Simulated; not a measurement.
A computed series for Ru: response to strain

Take Ru in the hcp (Mg type) structure (space group P6_3/mmc, No. 194; a = 2.722 Å, c = 4.294 Å; relaxed with 0.1 eV smearing) as the base. Axes: x lies along a and z along c of the hexagonal cell.

Strains are applied to the cell and any free atomic positions relax.

Calculations: PBE, PAW, 420 eV (scalar-relativistic without spin-orbit coupling).

Notes on the quantities. energy relative to the base: free energy F; pressure: mean of the normal stresses, compression positive.

| change | energy relative to the base | pressure | shortest interatomic distance |
|---|---|---|---|
| base | 0 meV/atom | 0.0 GPa | 2.661 Å |
| tensor shear ε_xz = +1.14 % | +4.1 meV/atom | 0.2 GPa | ___ |
| tensor shear ε_xz = +2.00 % | +13 meV/atom | 0.5 GPa | 2.618 Å |
| tensor shear ε_xz = +1.43 % | +6.5 meV/atom | 0.2 GPa | 2.630 Å |
| tensor shear ε_xz = +0.57 % | ___ | 0.0 GPa | ___ |
| tensor shear ε_xz = +0.29 % | +0.3 meV/atom | 0.0 GPa | 2.654 Å |
| tensor shear ε_xz = +0.86 % | +2.3 meV/atom | 0.1 GPa | 2.642 Å |
| tensor shear ε_xz = +1.71 % | +9.2 meV/atom | 0.3 GPa | 2.624 Å |

Q: What belongs in the blanks?

A: 
- tensor shear ε_xz = +1.14 %, shortest interatomic distance: 2.636 Å
- tensor shear ε_xz = +0.57 %, energy relative to the base: +1.0 meV/atom
- tensor shear ε_xz = +0.57 %, shortest interatomic distance: 2.648 Å

Stability against distortions was not tested. All final runs are without spin polarisation.
